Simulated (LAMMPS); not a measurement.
Segregation of Cu to boundaries in Au (fcc) at 0 K.

Method: classical force field (static), pair style eam, the elements' _u3.eam files (universal-3 set of Foiles, Baskes and Daw), run in LAMMPS.

```
boundary                         strongest binding  binding sites  boundary energy
-------------------------------  -----------------  -------------  ---------------
Σ11 symmetric tilt [1-10] (332)           -0.24 eV           40 %       0.475 J/m²
Σ17 symmetric tilt [001] (410)            -0.37 eV           60 %       0.639 J/m²
Σ17 symmetric tilt [1-10] (223)           -0.25 eV           53 %       0.406 J/m²
Σ21 symmetric tilt [111] (4-51)           -0.25 eV           40 %       0.529 J/m²
Σ27 symmetric tilt [1-10] (552)           -0.32 eV           40 %       0.566 J/m²
Σ3 symmetric tilt [1-10] (112)            -0.21 eV           29 %       0.387 J/m²
Σ37 symmetric tilt [001] (610)            -0.46 eV           53 %       0.583 J/m²
Σ39 symmetric tilt [111] (5-72)           -0.36 eV           47 %       0.602 J/m²
Σ5 symmetric tilt [11-2] (5-12)           -0.15 eV           33 %       0.492 J/m²
Σ51 symmetric tilt [1-10] (772)           -0.24 eV           53 %       0.556 J/m²
Σ65 symmetric tilt [001] (810)            -0.39 eV           60 %       0.549 J/m²
Σ7 symmetric tilt [11-2] (4-21)           -0.24 eV           60 %       0.373 J/m²
Σ89 symmetric tilt [001] (850)            -0.41 eV           47 %       0.573 J/m²
```
